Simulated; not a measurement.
Given:

```xyz
4
Lattice="3.3010 0.0000 0.0000 0.0000 5.6003 0.0000 0.0000 0.0000 3.6237" Properties=species:S:1:pos:R:3 pbc="T T T"
Sn     0.0000     1.3591     1.9659
Sn     1.6505     4.2412     0.1541
O      0.0000     4.9100     2.5637
O      1.6505     0.6903     0.7519
```

All values below come from PBEsol+D3BJ with spin-orbit coupling, rigid bands (plane waves, PAW). Condition of this run: spin-orbit coupling switched on. Geometry: cell and atoms relaxed with PBEsol+d3bj.

**Question.** Predict the hole conductivity mass (n e² τ/σ) at 300 K, by direction if it differs.

**Answer.** 4.0 (x), 0.54 (y), 0.97 (z) mₑ.

**Question.** What conductivity effective mass do dilute electrons have at 300 K?

**Answer.** 0.138 (x), 0.41 (y), 0.55 (z) mₑ.

**Question.** And the band gap?

**Answer.** 0.92 eV at this level; semilocal functionals usually fall short of the measured gap.

Rigid bands, one relaxation time for all states, no polarons. Geometry: cell and atoms relaxed with PBEsol+D3(BJ).

SnO (Pmn2_1) is not the form stable at room temperature and pressure; it is a metastable, high-pressure, high- or low-temperature or hypothetical form. PBEsol with a dispersion correction tends to overbind, so the cell can be several per cent short, in bad cases over ten, which usually narrows a gap: SnO (Pmn2_1).
